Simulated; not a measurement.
```yaml
crystal:
  lattice:
    - [4.04958, 0.00000, 0.00000]
    - [-2.02479, 3.50704, 0.00000]
    - [0.00000, 0.00000, 26.63544]
  atoms:
    - { symbol: Ga, position: [0.33333, 0.66667, 0.00053] }
    - { symbol: As, position: [0.33333, 0.66667, 0.09416] }
    - { symbol: Ga, position: [0.66667, 0.33333, 0.12564] }
    - { symbol: As, position: [0.66667, 0.33333, 0.21938] }
    - { symbol: Ga, position: [0.33333, 0.66667, 0.25090] }
    - { symbol: As, position: [0.33333, 0.66667, 0.34464] }
    - { symbol: Ga, position: [0.66667, 0.33333, 0.37614] }
    - { symbol: As, position: [0.66667, 0.33333, 0.46987] }
    - { symbol: Ga, position: [0.33333, 0.66667, 0.50146] }
    - { symbol: As, position: [0.33333, 0.66667, 0.59517] }
    - { symbol: Al, position: [0.66667, 0.33333, 0.62610] }
    - { symbol: As, position: [0.66667, 0.33333, 0.71958] }
    - { symbol: Al, position: [0.33333, 0.66667, 0.75077] }
    - { symbol: As, position: [0.33333, 0.66667, 0.84419] }
    - { symbol: Al, position: [0.66667, 0.33333, 0.87526] }
    - { symbol: As, position: [0.66667, 0.33333, 0.96876] }
```

Calculation: PBE (plane waves to 420 eV, PAW). Scalar-relativistic, without spin–orbit coupling; PBE gaps are too small against experiment. Its k-point mesh 9×9×1, Fermi–Dirac width 0.01 eV.

This cell holds two materials in layers. Name them, and give its gap.

A (0001) superlattice of 5 layers of GaAs and 3 of AlAs (both in the wurtzite type), in-plane lattice that of GaAs; the cell holds Ga5As8Al3 (GaAs and AlAs held in this type, which need not be the stable form).
| Quantity | Value |
|---|---|
| PBE gap of the superlattice over the mesh and listed points off it | 0.55 eV |
